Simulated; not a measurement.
Base system: Al$_{2}$Cu (space group I4/mcm, No. 140; a = 6.002 Å, c = 4.814 Å).

Modification: B takes the place of Cu on all its sites; the structure is relaxed again.

Levels (PAW, earlier PAW set): PBEsol (420 eV, no spin-orbit coupling); r2SCAN (500 eV, spin-orbit coupling left out).

The geometry is relaxed with PBEsol.

```
Item               Value
---------------  -------
PBEsol pressure  0.0 GPa
```

Task: Predict the pressure from r2SCAN.

Result: The pressure goes from zero to -0.9 GPa.

Single points use the geometry relaxed with PBEsol. Their cutoffs differ, which shifts pressures a little. Whether these cells are dynamically stable was not tested. As relaxed here, Al2B is a hypothetical phase, not in the database extracts checked. The final runs are not spin-polarised.
